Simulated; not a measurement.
The reference is PbSe in the rock salt structure (space group Fm-3m, No. 225; a = 6.2178 Å). Axes: x, y, z lie along the cube axes.

All numbers come from DFT with PBE, PAW potentials and a 420 eV plane-wave cutoff, spin-orbit coupling left out.

Base values:

| Quantity | Value |
|---|---|
| Valley order | L along ⟨111⟩ 0.43 eV; a point along ⟨110⟩, about 0.6 Å⁻¹ from Γ 1.22 eV |

Now apply this change: biaxial strain −1.56 %, plane normal [001], relaxed out of plane (Cartesian); in-plane vectors clamped, the third vector and the atoms free.

Q: What happens to the valley order?

A: The valley order (the lowest conduction-band minima on the path, energy above the VBM, named in the base's zone) changes from L along ⟨111⟩ 0.43 eV; a point along ⟨110⟩, about 0.6 Å⁻¹ from Γ 1.22 eV to L along [1-1-1] 0.34 eV; a point along [1-10], about 0.6 Å⁻¹ from Γ 1.16 eV.

Q: What happens to the in-plane stress?

A: The mean in-plane stress (compression positive) is +2.2 GPa.

With Pb present, leaving out spin-orbit coupling can change the band edges. The levels and masses belong to the bands next to the band gap. Whether these cells are dynamically stable was not tested.
